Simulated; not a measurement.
Band offsets of CdS less ZnSe at a (001) junction, both in the zinc blende type (CdS held in this type, which need not be the stable form) on the lattice of ZnSe, with Se as the shared anion at both interfaces, from a 6/6 superlattice relaxed at PBE. Every level ran on that geometry; hybrids on coarser meshes.

Methods: PBE (plane waves to 420 eV, PAW); HSE06 (plane waves to 420 eV, PAW). Geometries and values that name no level are of the first. Scalar-relativistic, without spin–orbit coupling; PBE gaps are too small against experiment. Its k-point mesh 6×6×1, Fermi–Dirac width 0.01 eV. HSE06 ran on meshes of its own (5×5×4, 5×5×3, 4×4×1); its edges and gaps are taken over the mesh and over extra points off it, mostly where PBE has its edges.

| level | valence offset (eV) | conduction offset (eV) | alignment |
|---|---|---|---|
| PBE | -0.34 | -0.50 | type II |
| HSE06 edges, PBE line-up | [?] | [?] | [?] |
| HSE06 | [?] | [?] | – |

Question: Fill in the missing entries.

Answer: 
- HSE06 edges, PBE line-up, valence offset (eV): -0.35
- HSE06 edges, PBE line-up, conduction offset (eV): -0.60
- HSE06 edges, PBE line-up, alignment: type II
- HSE06, valence offset (eV): -0.42
- HSE06, conduction offset (eV): -0.67

Against the last row, PBE's valence offset differs by +0.08 eV and its conduction offset by +0.17 eV (PBE less that row).
